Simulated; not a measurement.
Starting structure for H on the 1x1 (0001) surface of hcp Ru, one in a 1x1 cell, started at the site 'bridge Ru-Ru (span 2.7 Å)'.

```
CELL_PARAMETERS angstrom
      2.72140     0.00000     0.00000
     -1.36070     2.35680     0.00000
      0.00000     0.00000    25.50000
ATOMIC_POSITIONS crystal
  Ru 0.66667 0.33333 0.37633
  Ru 0.33333 0.66667 0.45766
  Ru 0.66667 0.33333 0.54234
  Ru 0.33333 0.66667 0.62367
  H  0.33333 0.16667 0.67073
```

Calculation: PBE (plane waves to 420 eV, PAW).

Model: 5-atom slab, 6.3 Å thick at the start under the adsorbate (thin: gaps and levels are the slab's own), 12x12x1 mesh, Fermi-Dirac 0.1 eV, dipole correction, 2 atoms held, the rest relaxed; start symmetry kept, larger cells not searched; no spin, no spin-orbit, no U, no dispersion correction. Held atoms (counted from 1): 1, 2.

**Question.** Which atoms move most when this structure relaxes, how far, and what energy is gained?

**Answer.** the energy falls by 0.19 eV. At the end it is bonded to 3 Ru. In PBE it is, or lies within 0.03 eV of, the lowest of the starts that converged. Moves over a fifth of the largest (Å, atoms counted from 1):

```tsv
atom	Δx	Δy	Δz
H5	-0.68	-0.39	-0.14
```

Path of the relaxation:

```json
[
 {"step": "1", "E − E_final (eV)": "0.193", "largest force component (eV/Å)": "0.527"},
 {"step": "2", "E − E_final (eV)": "0.179", "largest force component (eV/Å)": "0.089"},
 {"step": "4", "E − E_final (eV)": "0.165", "largest force component (eV/Å)": "0.131"},
 {"step": "5", "E − E_final (eV)": "0.112", "largest force component (eV/Å)": "0.274"},
 {"step": "6", "E − E_final (eV)": "0.033", "largest force component (eV/Å)": "0.272"},
 {"step": "7", "E − E_final (eV)": "0.016", "largest force component (eV/Å)": "0.287"},
 {"step": "9", "E − E_final (eV)": "0.001", "largest force component (eV/Å)": "0.042"},
 {"step": "10", "E − E_final (eV)": "0.000", "largest force component (eV/Å)": "0.003"}
]
```
